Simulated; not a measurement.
## MgSe in the rock salt structure (space group Fm-3m, No. 225)

```yaml
crystal:
  lattice:
    - [0.00000, 2.69565, 2.69565]
    - [2.69565, 0.00000, 2.69565]
    - [2.69565, 2.69565, 0.00000]
  atoms:
    - { symbol: Mg, position: [0.00000, 0.00000, 0.00000] }
    - { symbol: Se, position: [0.50000, 0.50000, 0.50000] }
```

All numbers come from LDA/PAW, spin-orbit coupling left out. Settings: 11×11×11 k-points, 0.05 eV Fermi–Dirac smearing.

The volume per atom is 19.59 Å³ and the density comes out as 4.38 g/cm³. The band gap comes out as 1.72 eV, indirect, Γ → X and the electron mass comes out as 0.49 mₑ along k, 0.23 mₑ across. The hole mass (degenerate bands, along [100]) is 0.16, 0.75, 0.75 mₑ and the lowest conduction-band minima above the VBM comes out as X along ⟨100⟩ 1.72 eV; Γ 2.60 eV. The total energy comes out as -3643.724 eV/atom (σ→0; compares only within this code and set-up).

Masses are band curvatures over ±0.01 Å⁻¹ around the edge. Along k means along the line from Γ to the band edge. Stability against distortions was not tested.
